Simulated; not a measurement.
# SrO₂ (I4/mmm, No. 139; structure not from a measured cell)

All values below come from PBE-D3(BJ) (plane waves, PAW).

Run with plane-wave cutoff 520 eV, 14×14×14 k mesh, Fermi–Dirac smearing 0.01 eV, scalar-relativistic PAW data made under PBE.

Cell (relaxed at this level):

```yaml
crystal:
  lattice:
    - [-1.76992, 1.76992, 3.35301]
    - [1.76992, -1.76992, 3.35301]
    - [1.76992, 1.76992, -3.35301]
  atoms:
    - { symbol: Sr, position: [0.00000, 0.00000, 0.00000] }
    - { symbol: O, position: [0.38841, 0.38841, 0.00000] }
    - { symbol: O, position: [0.61159, 0.61159, 0.00000] }
```

```
Property               Value
-------------------  -------
lattice parameter a  3.540 Å
lattice parameter c  6.706 Å
```

Note: the relaxation could not lower the start's symmetry, so the cell can be a saddle point above a distorted one.
